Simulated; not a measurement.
Start of a relaxation of a one-dimensional LiF body, 12 atoms a period:

```yaml
crystal:
  lattice:
    - [15.00000, 0.00000, 0.00000]
    - [0.00000, 14.50000, 0.00000]
    - [0.00000, 0.00000, 3.84000]
  atoms:
    - { symbol: Li, position: [0.62416, 0.50000, 0.00000] }
    - { symbol: F, position: [0.56208, 0.61123, 0.00000] }
    - { symbol: Li, position: [0.43792, 0.61123, 0.00000] }
    - { symbol: F, position: [0.37584, 0.50000, 0.00000] }
    - { symbol: Li, position: [0.43792, 0.38877, 0.00000] }
    - { symbol: F, position: [0.56208, 0.38877, 0.00000] }
    - { symbol: F, position: [0.62416, 0.50000, 0.50000] }
    - { symbol: Li, position: [0.56208, 0.61123, 0.50000] }
    - { symbol: F, position: [0.43792, 0.61123, 0.50000] }
    - { symbol: Li, position: [0.37584, 0.50000, 0.50000] }
    - { symbol: F, position: [0.43792, 0.38877, 0.50000] }
    - { symbol: Li, position: [0.56208, 0.38877, 0.50000] }
```

Method: PBE (plane waves to 420 eV, PAW). Mesh 1×1×8. No spin polarisation. Periodic along z alone, with about 11 Å of vacuum beside it. A hypothetical model. Fermi–Dirac width 0.02 eV. Atoms and the period are free.

### Question
What does it relax into, and how much energy is released?

### Answer
The free energy falls by 0.201 eV a period.

```yaml
crystal:
  lattice:
    - [15.00000, 0.00000, 0.00000]
    - [0.00000, 14.50000, 0.00000]
    - [0.00000, 0.00000, 3.75572]
  atoms:
    - { symbol: Li, position: [0.62533, 0.50000, 0.00000] }
    - { symbol: F, position: [0.56607, 0.61839, 0.00000] }
    - { symbol: Li, position: [0.43733, 0.61229, 0.00000] }
    - { symbol: F, position: [0.36786, 0.50000, 0.00000] }
    - { symbol: Li, position: [0.43733, 0.38771, 0.00000] }
    - { symbol: F, position: [0.56607, 0.38161, 0.00000] }
    - { symbol: F, position: [0.63214, 0.50000, 0.50000] }
    - { symbol: Li, position: [0.56267, 0.61229, 0.50000] }
    - { symbol: F, position: [0.43393, 0.61839, 0.50000] }
    - { symbol: Li, position: [0.37467, 0.50000, 0.50000] }
    - { symbol: F, position: [0.43393, 0.38161, 0.50000] }
    - { symbol: Li, position: [0.56267, 0.38771, 0.50000] }
```
